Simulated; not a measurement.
# By hand: formation energy of SrPdO2 (P4/mmm) from the elements

Consider the formation energy of SrPdO2 (P4/mmm) from the elements. Reaction: Pd (fcc) + Sr (fcc) + O2 (gas) → SrPdO2 (P4/mmm). A negative value means that the right-hand side lies lower. The value is per atom of the solid.

SrPdO2 (P4/mmm), 4 atoms in the cell; this is a structure built by hand that this text hasn't matched to a measured one; metallic (partly filled levels) with PBE. Conventional cell: a = b = 4.088 Å, c = 3.476 Å, α = β = γ = 90.00°.

The program with PAW potentials; structures come from PBE relaxations, nuclei static, no net charge. The program runs with its default PAW set. Other levels take these structures. The lattices are those relaxed with PBE, so at other levels the solids can be strained, which adds to the spread. A dispersion term (D3(BJ), or D4 for r2SCAN) was computed beside these levels and is taken off wherever the name lacks it.

Total energies of the cells in eV, at zero smearing width. They compare only within one column; the weights balance every element.

```tsv
cell	atoms	weight	r2SCAN	r2SCAN+D4
SrPdO2 (P4/mmm)	4	+1	-11680.07327	-11680.41192
Pd (fcc)	1	−1	-6985.73350	-6985.89668
Sr (fcc)	1	−1	-3555.11296	-3555.15547
O2 (gas)	2	−1	-1131.96020	-1131.96199
```

r2SCAN: (-11680.07327) − (-6985.73350) − (-3555.11296) − (-1131.96020) = -7.267 eV; dividing by 4 atoms gives -1.82 eV/atom.

r2SCAN+D4: (-11680.41192) − (-6985.89668) − (-3555.15547) − (-1131.96199) = -7.398 eV; dividing by 4 atoms gives -1.85 eV/atom.

What follows from the r2SCAN value: A formula unit of SrPdO2 has 4 atoms, so it forms with -1.8167 × 4 = -7.267 eV, or -701.2 kJ/mol at 96.485 kJ/mol per eV.
